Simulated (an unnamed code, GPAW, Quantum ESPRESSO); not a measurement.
**Code comparison for CrO3F3 (P1, 7 atoms in the cell)**

Self-consistent single point.

```
CELL_PARAMETERS angstrom
      5.10617     0.00000     0.00000
     -1.23868     5.37591     0.00000
     -1.50559    -2.98344     4.61853
ATOMIC_POSITIONS crystal
  Cr 0.11035 0.05226 0.01151
  O  0.68557 0.77767 0.28830
  O  0.62172 0.83154 0.50059
  O  0.00792 0.70268 0.88506
  F  0.88147 0.23585 0.13443
  F  0.27567 0.17947 0.82561
  F  0.41730 0.22053 0.35450
```
Moments meant for the start (each program seeds them in its own way; μB, in the order of the atoms Cr O O O F F F): 3.0 0.0 0.0 0.0 0.0 0.0 0.0.

All programs got the same cell, k-point mesh and kind of occupations, and the same starting moments (in the unnamed code's words: kpoints.mp_grid.grid = 3 3 3; magnetization.spin_polarized = true; scf.occupations.method = fermi_dirac; scf.occupations.width = 0.0037 Ry); potentials, basis and cutoffs are each program's usual ones.

| code | model | pressure (GPa) | largest force (eV/Å) | gap on the mesh (eV) | size of the net moment (μB/atom) | cutoff |
|---|---|---|---|---|---|---|
| GPAW | PBEsol, GPAW PAW datasets PBEsol (made by gpaw-setup) | – | 3.289 | 0.478 | 0.43 | 950 eV |
| unnamed code | PBEsol, PAW files made with PBE | -8.49 | 3.452 | – | 0.43 | default |
| Quantum ESPRESSO | PBEsol, PseudoDojo standard norm-conserving (PBESOL) pseudopotentials | -8.26 | 3.426 | 0.532 | 0.43 | 95 Ry |

Size of the force on each atom (eV/Å): Sizes of forces hide their directions.

```json
[
 {"code": "GPAW", "Cr1": "0.618", "O2": "3.289", "O3": "3.246", "O4": "2.049", "F5": "1.399", "F6": "1.435", "F7": "1.442"},
 {"code": "unnamed code", "Cr1": "1.351", "O2": "3.289", "O3": "3.247", "O4": "3.452", "F5": "1.949", "F6": "1.989", "F7": "1.958"},
 {"code": "Quantum ESPRESSO", "Cr1": "1.300", "O2": "3.423", "O3": "3.378", "O4": "3.426", "F5": "1.980", "F6": "2.022", "F7": "1.994"}
]
```

A dash marks a value that a program does not give, or that is left out as unsure.

No gap is tabulated for the unnamed code: it is not read from that output, or partly filled or unconverged empty levels leave it unsure.

Gaps are read on the mesh.

The spread over the programs that give each value: pressure within 0.23 GPa; largest force within 0.163 eV/Å (but it sits on O2 in GPAW and on O4 in the other two, so this hides far larger differences on single atoms); gap on the mesh within 0.054 eV; size of the net moment within 0.00 μB/atom.

The starting cell comes from a database of computed structures (which also holds hypothetical and non-ambient phases and stackings), without a prior relaxation at this level. Its lattice was rescaled by a random factor within 2.5 % of one. On the unnamed code's run: The magnetic order is the one reached from the typed start; others were not searched systematically. In the base run, with a pressure of about -8 GPa the cell is away from its equilibrium volume at this level. In the base run, forces exceed 1 eV/Å.

Task: Why do the programs differ, and what cannot be compared?

Result: Differences of this kind can come from the potentials, where these differ, and from what each basis and cutoff leave unconverged. The valence holds different numbers of electrons (GPAW 45, the unnamed code 53, Quantum ESPRESSO 53): GPAW's Cr dataset keeps the 3s and 3p electrons in the frozen core. The largest disagreement is in the forces on Cr, O4 and the F atoms, which are much smaller in GPAW (O4: 2.049 eV/Å against 3.452 and 3.426), while those on O2 and O3 agree far better. This points to the Cr dataset, so GPAW's forces around Cr should not be trusted here. The zero of total energies and Fermi levels follows the potentials and each program's conventions, so they are not compared here. The unnamed code's pressure is given at a fixed set of plane waves, as the other plane-wave codes print theirs; with its correction for the finite basis it is -8.10 GPa (the shift of 0.39 GPa shows how far the cutoff is from converged). The unnamed code's smearing width was typed in Ry to four decimals, so it matches the others to a few per cent. The pressure of GPAW is left out: its cutoff lies under the one at which its stress was checked. Site moments depend on each program's spheres or projections; the total moment of the cell does not.

All programs share one mesh (it stands for a supercell whose shortest vector is 15 Å); convergence in it was not tested here.

Left out of this page: ABINIT and FLEUR (stopped by limits of time or memory).

Keys are those of the unnamed code.
